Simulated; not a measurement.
Base system: BN in the wurtzite structure (space group P6_3mc, No. 186; a = 2.5545 Å, c = 4.2246 Å). Axes: x lies along a and z along c of the hexagonal cell.

Level of theory: DFT with PBE, PAW potentials and a 420 eV plane-wave cutoff, no spin-orbit coupling.

It is then changed as follows: the cell is compressed by 0.60 % along x with no lateral relaxation, atoms relaxed at fixed cell.

### Question
Predict the stress tensor and what it implies for the stiffness.

### Answer
Stress of the strained cell less that of the base (GPa, compression positive):
```
   5.64    0.00    0.00
   0.00    0.78    0.00
   0.00    0.00    0.35
```

Then −Δσ_ii/ε with ε = -0.0060 gives relaxed-ion elastic constants: C11 ≈ 941 GPa, C12 ≈ 131 GPa and C13 ≈ 58 GPa.

Whether these cells are dynamically stable was not tested.
